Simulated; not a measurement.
An input for TiS2 alone, frozen as in the stack (TiS2 octahedral (1T)):

Input:
```yaml
crystal:
  lattice:
    - [3.48297305, 0.0, 0.0]
    - [-1.741486525, 3.016343142, 0.0]
    - [0.0, 0.0, 27.06]
  atoms:
    - { symbol: S, position: [0.0, 0.0, 0.558966489] }
    - { symbol: Ti, position: [0.666666667, 0.333333333, 0.610067739] }
    - { symbol: S, position: [0.333333333, 0.666666667, 0.661121614] }
  symmetry: { detect: true }
basis:
  ecutwfc: 500
  ecutrho_ratio: 4
  xc_grid: 4
kpoints:
  mp_grid: { grid: [15, 15, 1] }
hamiltonian:
  xc: r2scan
  dispersion: none
  pseudopotentials: { kind: paw }
scf:
  n_extra_bands: 13
  occupations: { method: fermi_dirac, width: 0.05 }
  convergence: { dr2_threshold: 0.000000001 }
output:
  eigenvalues: true
efield:
  axis: 3
  dipole_correction: true
```

Computed with r2SCAN (plane waves to 500 eV, PAW). Scalar-relativistic, without spin–orbit coupling; the runs are not spin-polarised. Its k-point mesh 15×15×1, Fermi–Dirac width 0.05 eV. A dipole correction is on.

Task: Write the closing report of this run, without the band table and long remarks, to eight decimals at most.

Result: 
```
SCF converged after 13 iterations
an eigenvalue changed by more than its tolerance at an iteration that met the thresholds in force, so the SCF went on 2 times, its first undamped step at …
Free energy (F): -4320.434745 eV
Harris-Foulkes:  -4320.434745 eV  (|F-HF|=2.93e-10)
Internal energy: -4320.434611 eV  (E = F + TS)
E sigma→0 (E₀):  -4320.434678 eV
Entropy (-TS):   -0.000134 eV (-0.045 meV/atom)
Fermi energy:    -3.278325 eV
Dipole field:    D = 0.000133 V/Å  (p = 0.000208 e·Å, saw-weighted, corrected)
Work function:   Φ+ = 6.0584 eV   Φ− = 6.0620 eV
Levels:          The Fermi level and band energies are counted from a zero that moves with the ramp; work functions are not
--- Per-component energies (eV) ---
  E_band       = -498.887544
  E_kinetic    = 483.376554
  E_local      = -17711.094738  (includes V_loc(G=0)·N_el)
  E_nonlocal   = 61.167051
  E_hartree    = 8579.511161
  E_xc         = -276.691056
  E_vxc        = -322.314809  (∫ρ·V_xc dr)
  E_paw        = -2273.914793  (= ΣΔE_a)
  E_vpaw       = -187.293253  (= ΣTr[D̂ρ^β])
  E_aug_tail   = 0.000092  (compensation charges beyond the density's cutoff)
  E_vtau       = 18.250079  (kinetic-family band-sum trace: ∫τ·v_τ [+ j·A + Jᵃ·Aᵃ] dr)
  E_efield     = 0.000000  (sawtooth field / dipole correction)
  E_vefield    = -0.000001  (∫n·V_field dr)
  E_ewald      = 6817.684108
  E_core_change = -0.472991  (= ΣΔE_core)
  E_smearing   = -0.000134  (= −TS)
  E_closure    = 0.000000  (closes the sum)
  Σ components = -4320.434745   (vs F -4320.434745, Δ=0.00e0)
```

Cost: roughly 60 core-seconds.
